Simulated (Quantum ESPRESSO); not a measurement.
Output of a Quantum ESPRESSO run (abridged):

```
     Message from routine setup:
     using ibrav=0 with symmetry is DISCOURAGED, use correct ibrav instead
     G-vector sticks info
     --------------------
     sticks:   dense  smooth     PW     G-vecs:    dense   smooth      PW
     Sum         955     499    151               278405    98771   15989

     bravais-lattice index     =            0
     lattice parameter (alat)  =       6.6320  a.u.
     unit-cell volume          =    2884.2689 (a.u.)^3
     number of atoms/cell      =           12
     number of atomic types    =            3
     number of electrons       =       104.00
     number of Kohn-Sham states=           62
     kinetic-energy cutoff     =      40.0000  Ry
     charge density cutoff     =     320.0000  Ry
     scf convergence threshold =      1.0E-10
     mixing beta               =       0.7000
     number of iterations used =            8  plain     mixing
     Exchange-correlation= PBESOL
                           (   1   4  10   8   0   0   0)

     crystal axes: (cart. coord. in units of alat)
               a(1) = (   1.000000   0.000000   0.000000 )
               a(2) = (  -0.500000   0.866025   0.000000 )
               a(3) = (   0.000000   0.000000  11.417469 )

     reciprocal axes: (cart. coord. in units 2 pi/alat)
               b(1) = (  1.000000  0.577350 -0.000000 )
               b(2) = (  0.000000  1.154701  0.000000 )
               b(3) = (  0.000000 -0.000000  0.087585 )

     ./Te_pbe_v1.uspp.F.UPF
     Pseudo is Ultrasoft + core correction, Zval =  6.0
     Using radial grid of  891 points,  5 beta functions with:
     Q(r) pseudized with  6 coefficients,  rinner =    1.800   1.800   1.800
                                                       1.800   1.800

     ./W_pbe_v1.2.uspp.F.UPF
     Pseudo is Ultrasoft + core correction, Zval = 14.0
     Using radial grid of  923 points,  8 beta functions with:
   [... lines left out ...]
        10        W      tau(  10) = (  0.3333333  0.6666667  0.6575800  )
        11        S      tau(  11) = (  0.3333333  0.6666667  0.0560800  )
        12        S      tau(  12) = (  0.3333333  0.6666667  0.1317900  )

     number of k points=     8  Marzari-Vanderbilt smearing, width (Ry)=  0.0147
                       cart. coord. in units 2pi/alat
        k(    1) = (   0.0000000   0.0000000   0.0000000), wk =   0.0408163
        k(    2) = (   0.0000000   0.1649572   0.0000000), wk =   0.2448980
        k(    3) = (   0.0000000   0.3299144   0.0000000), wk =   0.2448980
        k(    4) = (   0.0000000   0.4948717   0.0000000), wk =   0.2448980
        k(    5) = (   0.1428571   0.2474358   0.0000000), wk =   0.2448980
        k(    6) = (   0.1428571   0.4123930   0.0000000), wk =   0.4897959
        k(    7) = (   0.1428571   0.5773503   0.0000000), wk =   0.2448980
        k(    8) = (   0.2857143   0.4948717   0.0000000), wk =   0.2448980

     Dense  grid:   278405 G-vectors     FFT dimensions: (  40,  40, 432)

     Smooth grid:    98771 G-vectors     FFT dimensions: (  27,  27, 320)

     Initial potential from superposition of free atoms

     starting charge     103.5973, renormalised to     104.0000

     negative rho (up, down):  2.546E-01 0.000E+00
     Self-consistent Calculation

     iteration #  1     ecut=    40.00 Ry     beta= 0.70
     Davidson diagonalization with overlap

---- Real-time Memory Report at c_bands before calling an iterative solver
          1768 MiB given to the printing process from OS
           288 MiB allocation reported by mallinfo(arena+hblkhd)
------------------
     ethr =  1.00E-02,  avg # of iterations =  2.0

     Threshold (ethr) on eigenvalues was too large:
     Diagonalizing with lowered threshold

     Davidson diagonalization with overlap

---- Real-time Memory Report at c_bands before calling an iterative solver
          1924 MiB given to the printing process from OS
           316 MiB allocation reported by mallinfo(arena+hblkhd)
------------------
     ethr =  6.31E-04,  avg # of iterations =  2.0

     negative rho (up, down):  2.616E-01 0.000E+00

     total energy              =    -841.32935410 Ry
     estimated scf accuracy    <       0.69832167 Ry

     iteration #  2     ecut=    40.00 Ry     beta= 0.70
     Davidson diagonalization with overlap

   [... lines left out ...]
     estimated scf accuracy    <     530.05349000 Ry

   [... 54 blocks of this kind left out ...]

     iteration # 58     ecut=    40.00 Ry     beta= 0.70
     Davidson diagonalization with overlap

---- Real-time Memory Report at c_bands before calling an iterative solver
          2000 MiB given to the printing process from OS
           368 MiB allocation reported by mallinfo(arena+hblkhd)
------------------
     ethr =  6.78E-13,  avg # of iterations =  2.4

     negative rho (up, down):  2.655E-01 0.000E+00

     total energy              =    -841.70517538 Ry
     estimated scf accuracy    <          1.1E-09 Ry

     iteration # 59     ecut=    40.00 Ry     beta= 0.70
     Davidson diagonalization with overlap

---- Real-time Memory Report at c_bands before calling an iterative solver
          2000 MiB given to the printing process from OS
           368 MiB allocation reported by mallinfo(arena+hblkhd)
------------------
     ethr =  6.78E-13,  avg # of iterations =  1.9

     negative rho (up, down):  2.655E-01 0.000E+00
     End of self-consistent calculation

          k = 0.0000 0.0000 0.0000 ( 12441 PWs)   bands (ev):

   -70.0151 -68.6071 -68.6046 -68.6011 -34.1882 -34.1882 -34.1274 -32.8783
   -32.8752 -32.8707 -32.7907 -32.7907 -32.7896 -32.7896 -32.7854 -32.7854
    -9.5689  -8.0346  -7.7979  -7.7391  -7.6881  -6.8393  -6.7413  -6.6598
    -1.0660  -0.7400  -0.4605  -0.1703   1.1657   1.1657   2.2791   2.2791
     2.3156   2.8172   3.1405   3.6664   3.7295   3.7295   3.7347   3.7347
     3.7413   3.7413   4.3295   4.5970   4.5970   4.6066   4.6066   4.6145
     4.6145   4.7117   4.8738   4.9571   6.4692   6.4692   6.7871   6.7871
     7.9317   8.3806   8.3806   8.4020   8.4039   8.4250

     occupation numbers
     1.0000   1.0000   1.0000   1.0000   1.0000   1.0000   1.0000   1.0000
     1.0000   1.0000   1.0000   1.0000   1.0000   1.0000   1.0000   1.0000
     1.0000   1.0000   1.0000   1.0000   1.0000   1.0000   1.0000   1.0000
     1.0000   1.0000   1.0000   1.0000   1.0000   1.0000   1.0000   1.0000
     1.0000   1.0000   1.0000   1.0000   1.0000   1.0000   1.0000   1.0000
     1.0000   1.0000   1.0000   1.0020   1.0020   1.0024   1.0024   1.0028
     1.0028   1.0161   1.0793   1.0598   0.0000   0.0000   0.0000   0.0000
     0.0000   0.0000   0.0000   0.0000   0.0000   0.0000

          k = 0.0000 0.1650 0.0000 ( 12381 PWs)   bands (ev):

   -70.0144 -68.6063 -68.6039 -68.6003 -34.2091 -34.1931 -34.1237 -32.8744
   -32.8712 -32.8668 -32.8110 -32.8099 -32.8057 -32.7956 -32.7944 -32.7902
    -9.3572  -7.9687  -7.4972  -7.4389  -7.3880  -6.6238  -6.5304  -6.4537
    -0.8021  -0.3896  -0.1135   0.1789   0.5873   1.3809   1.6871   1.9613
     2.2396   2.7072   2.9553   2.9677   2.9775   3.1251   3.3280   3.9704
     3.9796   3.9864   4.1953   4.2091   4.2092   4.2188   4.2248   4.3735
     4.4139   4.5059   4.7351   4.8102   6.3688   6.5650   6.6217   6.9050
     7.2540   7.3617   7.4685   7.6327   7.6755   7.7239

     occupation numbers
     1.0000   1.0000   1.0000   1.0000   1.0000   1.0000   1.0000   1.0000
     1.0000   1.0000   1.0000   1.0000   1.0000   1.0000   1.0000   1.0000
   [... lines left out ...]
     the Fermi energy is     5.1842 ev
!    total energy              =    -841.70517537 Ry
   [... lines left out ...]

     Forces acting on atoms (cartesian axes, Ry/au):

     atom    1 type  1   force =     0.00000000   -0.00000000   -0.03347519
     atom    2 type  1   force =     0.00000000    0.00000000   -0.03802958
     atom    3 type  1   force =     0.00000000    0.00000000    0.03498064
     atom    4 type  1   force =     0.00000000    0.00000000   -0.03297212
     atom    5 type  1   force =     0.00000000   -0.00000000    0.03762589
     atom    6 type  1   force =     0.00000000    0.00000000    0.03465536
     atom    7 type  2   force =     0.00000000    0.00000000   -0.00060998
     atom    8 type  2   force =     0.00000000    0.00000000   -0.00202530
     atom    9 type  2   force =     0.00000000    0.00000000   -0.00257719
     atom   10 type  2   force =     0.00000000    0.00000000    0.00037492
     atom   11 type  3   force =     0.00000000   -0.00000000    0.03990235
     atom   12 type  3   force =     0.00000000    0.00000000   -0.03784981

     Total force =     0.102618     Total SCF correction =     0.000021

     negative rho (up, down):  2.655E-01 0.000E+00
          total   stress  (Ry/bohr**3)                   (kbar)     P=      -58.36
  -0.00038887   0.00000000   0.00000000          -57.20        0.00        0.00
   0.00000000  -0.00038887  -0.00000000            0.00      -57.20       -0.00
   0.00000000  -0.00000000  -0.00041253            0.00       -0.00      -60.69

   JOB DONE.
```

Q: What input produced this log?

A: Other spellings and defaults could give the same log, and not every line can be read from it. The input that was run (DFT, PBEsol, plane waves, SSSP 1.1.2 efficiency (PBE) pseudopotentials):

```fortran
&CONTROL
   calculation = 'scf'
   prefix = 'run'
   outdir = './tmp'
   pseudo_dir = './'
   verbosity = 'high'
   tprnfor = .true.
   tstress = .true.
/
&SYSTEM
   ibrav = 0
   nat = 12
   ntyp = 3
   ecutwfc = 40
   ecutrho = 320
   occupations = 'smearing'
   smearing = 'cold'
   degauss = 0.0147
   input_dft = 'pbesol'
/
&ELECTRONS
   conv_thr = 1.0d-10
/
ATOMIC_SPECIES
Te   127.6000  Te_pbe_v1.uspp.F.UPF
W    183.8400  W_pbe_v1.2.uspp.F.UPF
S     32.0600  s_pbe_v1.4.uspp.F.UPF
ATOMIC_POSITIONS {angstrom}
Te    0.0000000000    0.0000000000   13.1785226463
Te    0.0000000000    0.0000000000   28.2363140820
Te    0.0000000000    2.0262153609   16.9298476795
Te    0.0000000000    2.0262153609   20.7064166217
Te    0.0000000000    0.0000000000    9.4003509162
Te    0.0000000000    0.0000000000   24.4589437458
W     0.0000000000    0.0000000000    3.7645480332
W     0.0000000000    0.0000000000   18.8207366809
W     0.0000000000    2.0262153609   11.2912399176
W     0.0000000000    2.0262153609   26.3490313533
S     0.0000000000    2.0262153609    2.2471086078
S     0.0000000000    2.0262153609    5.2807853676
K_POINTS {automatic}
7 7 1  0 0 0
CELL_PARAMETERS {angstrom}
   3.5095079522     0.0000000000     0.0000000000
  -1.7547539761     3.0393230414     0.0000000000
   0.0000000000     0.0000000000    40.0696970000
```

The starting cell comes from a database of computed structures (which also holds hypothetical and non-ambient phases and stackings), without a prior relaxation at this level. Its lattice was rescaled by a random factor within 2.5 % of one. Spin polarisation is off. The cell holds a slab of four layers (one WS2-like, three WTe2-like) with a wide vacuum gap along c, so the pressure of about -6 GPa depends on the vacuum's width and doesn't measure the distance from an equilibrium volume. Forces in this geometry exceed 1 eV/Å.
